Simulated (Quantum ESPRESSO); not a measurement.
Worked example: self-consistent single point of MnZn3 (Pm-3m, 4 atoms in the cell) in Quantum ESPRESSO

Method of the run: PBEsol, SSSP 1.1.2 efficiency (PBE) pseudopotentials (plane waves; Quantum ESPRESSO).

Input:

```fortran
&CONTROL
  calculation = 'scf'
  outdir = './work'
  pseudo_dir = './'
  verbosity = 'high'
  tprnfor = .true.
  tstress = .true.
/
&SYSTEM
  ibrav = 0
  nat = 4
  ntyp = 2
  ecutwfc = 50
  ecutrho = 400
  occupations = 'smearing'
  smearing = 'fd'
  degauss = 0.0073499
  nspin = 2
  starting_magnetization(1) = 0.267
  input_dft = 'pbesol'
/
&ELECTRONS
  conv_thr = 1.0d-9
  mixing_beta = 0.3
/
ATOMIC_SPECIES
Mn    54.9380  mn_pbe_v1.5.uspp.F.UPF
Zn    65.3800  Zn_pbe_v1.uspp.F.UPF
ATOMIC_POSITIONS {angstrom}
Mn    0.000000000    0.000000000    0.000000000
Zn    0.000000000    1.863113500    1.863113500
Zn    1.863113500    0.000000000    1.863113500
Zn    1.863113500    1.863113500    0.000000000
K_POINTS {automatic}
6 6 6  0 0 0
CELL_PARAMETERS {angstrom}
   3.726227000     0.000000000     0.000000000
   0.000000000     3.726227000     0.000000000
   0.000000000     0.000000000     3.726227000
```

Output (repeated stretches shortened):

```
     Message from routine setup:
     using ibrav=0 with symmetry is DISCOURAGED, use correct ibrav instead
     G-vector sticks info
     --------------------
     sticks:   dense  smooth     PW     G-vecs:    dense   smooth      PW
     Sum        1581     793    241                47257    16831    2897

     bravais-lattice index     =            0
     lattice parameter (alat)  =       7.0415  a.u.
     unit-cell volume          =     349.1440 (a.u.)^3
     number of atoms/cell      =            4
     number of atomic types    =            2
     number of electrons       =        75.00
     number of Kohn-Sham states=           46
     kinetic-energy cutoff     =      50.0000  Ry
     charge density cutoff     =     400.0000  Ry
     scf convergence threshold =      1.0E-09
     mixing beta               =       0.3000
     number of iterations used =            8  plain     mixing
     Exchange-correlation= PBESOL
                           (   1   4  10   8   0   0   0)

     crystal axes: (cart. coord. in units of alat)
               a(1) = (   1.000000   0.000000   0.000000 )
               a(2) = (   0.000000   1.000000   0.000000 )
               a(3) = (   0.000000   0.000000   1.000000 )

     reciprocal axes: (cart. coord. in units 2 pi/alat)
               b(1) = (  1.000000  0.000000  0.000000 )
               b(2) = (  0.000000  1.000000  0.000000 )
               b(3) = (  0.000000  0.000000  1.000000 )

     ./mn_pbe_v1.5.uspp.F.UPF
     Pseudo is Ultrasoft + core correction, Zval = 15.0
     Using radial grid of  859 points,  6 beta functions with:
     Q(r) pseudized with  8 coefficients,  rinner =    0.950   0.950   0.950
                                                       0.950   0.950

     ./Zn_pbe_v1.uspp.F.UPF
     Pseudo is Ultrasoft, Zval = 20.0
     Using radial grid of  943 points,  6 beta functions with:
   [... lines left out ...]
         2        Zn     tau(   2) = (   0.0000000   0.5000000   0.5000000  )
         3        Zn     tau(   3) = (   0.5000000   0.0000000   0.5000000  )
         4        Zn     tau(   4) = (   0.5000000   0.5000000   0.0000000  )

   Crystallographic axes

     site n.     atom                  positions (cryst. coord.)
         1        Mn     tau(   1) = (  0.0000000  0.0000000  0.0000000  )
         2        Zn     tau(   2) = (  0.0000000  0.5000000  0.5000000  )
         3        Zn     tau(   3) = (  0.5000000  0.0000000  0.5000000  )
         4        Zn     tau(   4) = (  0.5000000  0.5000000  0.0000000  )

     number of k points=    20  Fermi-Dirac smearing, width (Ry)=  0.0073
                       cart. coord. in units 2pi/alat
        k(    1) = (   0.0000000   0.0000000   0.0000000), wk =   0.0046296
        k(    2) = (   0.0000000   0.0000000   0.1666667), wk =   0.0277778
        k(    3) = (   0.0000000   0.0000000   0.3333333), wk =   0.0277778
   [... 17 lines left out ...]

     Dense  grid:    47257 G-vectors     FFT dimensions: (  45,  45,  45)

     Smooth grid:    16831 G-vectors     FFT dimensions: (  32,  32,  32)

     Initial potential from superposition of free atoms

     starting charge      74.4995, renormalised to      75.0000
     Self-consistent Calculation

     iteration #  1     ecut=    50.00 Ry     beta= 0.30
     Davidson diagonalization with overlap

---- Real-time Memory Report at c_bands before calling an iterative solver
           201 MiB given to the printing process from OS
           103 MiB allocation reported by mallinfo(arena+hblkhd)
------------------
     ethr =  1.00E-02,  avg # of iterations =  2.6

     total energy              =   -1593.46352257 Ry
     estimated scf accuracy    <       2.73448492 Ry

     total magnetization       =     2.43 Bohr mag/cell
     absolute magnetization    =     2.97 Bohr mag/cell

     iteration #  2     ecut=    50.00 Ry     beta= 0.30
     Davidson diagonalization with overlap

---- Real-time Memory Report at c_bands before calling an iterative solver
           275 MiB given to the printing process from OS
           124 MiB allocation reported by mallinfo(arena+hblkhd)
------------------
     ethr =  3.65E-03,  avg # of iterations =  2.1

     total energy              =   -1593.91535039 Ry
   [... lines left out ...]
           285 MiB given to the printing process from OS
           133 MiB allocation reported by mallinfo(arena+hblkhd)
------------------
     ethr =  2.31E-11,  avg # of iterations =  2.0

     total energy              =   -1594.30563172 Ry
     estimated scf accuracy    <          4.8E-09 Ry

     total magnetization       =     2.38 Bohr mag/cell
     absolute magnetization    =     3.01 Bohr mag/cell

     iteration # 15     ecut=    50.00 Ry     beta= 0.30
     Davidson diagonalization with overlap

---- Real-time Memory Report at c_bands before calling an iterative solver
           285 MiB given to the printing process from OS
           133 MiB allocation reported by mallinfo(arena+hblkhd)
------------------
     ethr =  6.42E-12,  avg # of iterations =  2.2

     Magnetic moment per site  (integrated on atomic sphere of radius R)
     atom   1 (R=0.292)  charge= 13.5552  magn=  2.5892
     atom   2 (R=0.292)  charge= 18.7995  magn= -0.0598
     atom   3 (R=0.292)  charge= 18.7995  magn= -0.0598
     atom   4 (R=0.292)  charge= 18.7995  magn= -0.0598
     End of self-consistent calculation

 ------ SPIN UP ------------

          k = 0.0000 0.0000 0.0000 (  2103 PWs)   bands (ev):

  -110.2227-110.2180-110.2180 -64.4046 -64.4046 -64.4046 -64.3597 -64.3597
   -64.3597 -64.3583 -64.3583 -64.3583 -64.0858 -32.8717 -32.8717 -32.8717
     5.4125   7.6508   7.9579   7.9579   7.9579   8.0147   8.0147   8.8879
     8.8879   8.8879   9.2159   9.2159   9.4934   9.5683   9.5683   9.5683
    13.7569  13.7569  14.8588  14.8588  14.8588  15.7446  15.7446  15.7446
    20.5100  20.5100  21.0646  25.7492  25.7492  25.7492

     occupation numbers
     1.0000   1.0000   1.0000   1.0000   1.0000   1.0000   1.0000   1.0000
     1.0000   1.0000   1.0000   1.0000   1.0000   1.0000   1.0000   1.0000
     1.0000   1.0000   1.0000   1.0000   1.0000   1.0000   1.0000   1.0000
     1.0000   1.0000   1.0000   1.0000   1.0000   1.0000   1.0000   1.0000
     1.0000   1.0000   1.0000   1.0000   1.0000   0.9211   0.9211   0.9211
     0.0000   0.0000   0.0000   0.0000   0.0000   0.0000

          k = 0.0000 0.0000 0.1667 (  2068 PWs)   bands (ev):

  -110.2224-110.2182-110.2179 -64.4039 -64.4039 -64.4034 -64.3599 -64.3599
   -64.3599 -64.3595 -64.3585 -64.3585 -64.0852 -32.8728 -32.8717 -32.8717
     5.7243   7.7337   7.9981   8.0270   8.0270   8.0549   8.1198   8.8505
     8.8961   8.8961   9.1572   9.2197   9.4222   9.4222   9.4406   9.5685
    12.9888  13.7483  14.4044  14.4044  14.8512  14.9227  16.5815  16.5815
    20.5259  20.9134  22.9267  24.7566  24.7566  24.7645

     occupation numbers
     1.0000   1.0000   1.0000   1.0000   1.0000   1.0000   1.0000   1.0000
     1.0000   1.0000   1.0000   1.0000   1.0000   1.0000   1.0000   1.0000
     1.0000   1.0000   1.0000   1.0000   1.0000   1.0000   1.0000   1.0000
     1.0000   1.0000   1.0000   1.0000   1.0000   1.0000   1.0000   1.0000
     1.0000   1.0000   1.0000   1.0000   1.0000   1.0000   0.0027   0.0027
     0.0000   0.0000   0.0000   0.0000   0.0000   0.0000

   [... 18 blocks of this kind left out ...]

 ------ SPIN DOWN ----------

          k = 0.0000 0.0000 0.0000 (  2103 PWs)   bands (ev):

   [... lines left out ...]
     0.0000   0.0000   0.0000   0.0000   0.0000   0.0000

   [... 18 blocks of this kind left out ...]

     the Fermi energy is    15.9903 ev

!    total energy              =   -1594.30563173 Ry
     estimated scf accuracy    <          8.7E-10 Ry
     smearing contrib. (-TS)   =      -0.00539414 Ry
     internal energy E=F+TS    =   -1594.30023759 Ry

     The total energy is F=E-TS. E is the sum of the following terms:
     one-electron contribution =   -1112.18778479 Ry
     hartree contribution      =     591.10503272 Ry
     xc contribution           =    -151.58223253 Ry
     ewald contribution        =    -921.63525298 Ry

     total magnetization       =     2.38 Bohr mag/cell
     absolute magnetization    =     3.01 Bohr mag/cell

     convergence has been achieved in  15 iterations

     Forces acting on atoms (cartesian axes, Ry/au):

     atom    1 type  1   force =     0.00000000    0.00000000    0.00000000
   [... zero for the other atoms too ...]

     Total force =     0.000000     Total SCF correction =     0.000000

          total   stress  (Ry/bohr**3)                   (kbar)     P=       -3.43
  -0.00002333   0.00000000   0.00000000           -3.43        0.00        0.00
   0.00000000  -0.00002333   0.00000000            0.00       -3.43        0.00
   0.00000000   0.00000000  -0.00002333            0.00        0.00       -3.43

   JOB DONE.
```

The run converged in 15 iterations.

The starting cell comes from a database of computed structures (which also holds hypothetical and non-ambient phases and stackings), without a prior relaxation at this level. Its lattice was rescaled by a random factor within 2.5 % of one. With one magnetic atom in the cell only a parallel order is possible.

Cost on one core of a shared machine: roughly 80 s.
